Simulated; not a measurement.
Take CdIn₂Te₄ (space group I-4, No. 82) as the base.

```yaml
crystal:
  lattice:
    - [-3.11691, 3.11691, 6.20999]
    - [3.11691, -3.11691, 6.20999]
    - [3.11691, 3.11691, -6.20999]
  atoms:
    - { symbol: Cd, position: [0.00000, 0.00000, 0.00000] }
    - { symbol: In, position: [0.50000, 0.50000, 0.00000] }
    - { symbol: In, position: [0.75000, 0.25000, 0.50000] }
    - { symbol: Te, position: [0.36157, 0.41904, 0.50245] }
    - { symbol: Te, position: [0.58096, 0.08341, 0.94253] }
    - { symbol: Te, position: [0.91659, 0.85912, 0.49755] }
    - { symbol: Te, position: [0.14088, 0.63843, 0.05747] }
```

Cartesian axes are those of the cell as printed.

Computed with plane-wave PAW DFT at the PBEsol level (unnamed code 420 eV), no SOC.

Strains are applied to the cell and any free atomic positions relax.

One change was made to it. Results:

```tsv
quantity	base	after
energy relative to the base (free energy F)	0 meV/atom	+0.2 meV/atom
electron mass	0.12 mₑ along c, 0.073 mₑ across (at Γ)	0.12 mₑ along z, 0.074 mₑ across (at Γ)
```

Which change produced these results?
(A) uniaxial strain ε_zz = +0.75 %
(B) uniaxial strain ε_zz = +3.00 %
(C) uniaxial strain ε_zz = +2.25 %

A, uniaxial strain ε_zz = +0.75 %. For comparison, the energy relative to the base in the other runs: uniaxial strain ε_zz = +2.25 % gives +2.1 meV/atom; uniaxial strain ε_zz = +3.00 % gives +3.6 meV/atom.

With Te present, leaving out spin-orbit coupling can change the band edges. The levels and masses belong to the bands next to the band gap. Masses are band curvatures over ±0.01 Å⁻¹ around the edge. No phonon test of stability was made.
